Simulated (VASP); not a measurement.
## CaF2: stress against strain

CaF2 (fluorite, Fm-3m, 12.673 Å³/atom and stress up to 0.19 GPa in the relaxed cell, cube axes along x, y and z) under a strain ε along a cube axis (axis z), the other axes held. LDA in VASP (plane waves, PAW), 600 eV, 10×10×10 Γ-centred mesh, Gaussian smearing 0.05 eV; ions are relaxed, or left where forces stay under 0.02 eV/Å, within the symmetry of each cell. Against the start cell, which lies near the measured one, the relaxed cell differs by -6.6 % in volume; the values below rest on it. Stress is positive for a compressed cell.

Here s stands for strain and y for stress zz.

```
strain (%)  stress zz (GPa)
----------  ---------------
-3.00                     ?
-1.50                  2.68
-1.00                  1.70
-0.50                  0.75
0.00                  -0.19
0.50                  -1.10
1.00                  -1.99
1.50                  -2.86
```

Fit y of the 7 rows that show it with a straight line. Means: s 0, y -0.144. About the means, the sum of products is -12.925 and the sum of squares of s is 7.0000; the slope is their ratio. Least squares gives y = -0.144 - 1.8464·s. Residuals (row less fit): 0.054, -0.002, -0.029, -0.046, -0.033, 0.000, 0.054; standard error 0.044 (degrees of freedom: 5). The slope gives the elastic constant C11 = 185 ± 2 GPa (± standard error of the fit, which holds the terms cut off).

**Question.** What does the fit predict for y at s = -3.00, and how far is the calculated value from it?

**Answer.** y = -0.144 - 1.8464 × (-3.0) = 5.395 GPa. The calculation gives 5.75 GPa, 0.355 GPa above the prediction (4.1 % of the range of y in the table). The row lies outside the fitted rows, so this is an extrapolation. From the scatter of the fitted rows alone, a prediction at this place has a standard error of 0.069 GPa, so the miss is 5.1 times that.

A polynomial of degree 2 through the 12 other runs of the series gives 5.73 there, so most of the miss is curvature that the fit leaves out. Rows are the converged runs of the series near zero and its far end, less any whose ions stayed unrelaxed beside relaxed ones; series whose fitted rows scatter by over a few per cent of the range, as at a crossing or softening among them, aren't shown in this form. Most that stay on the fit to the last digits aren't either.
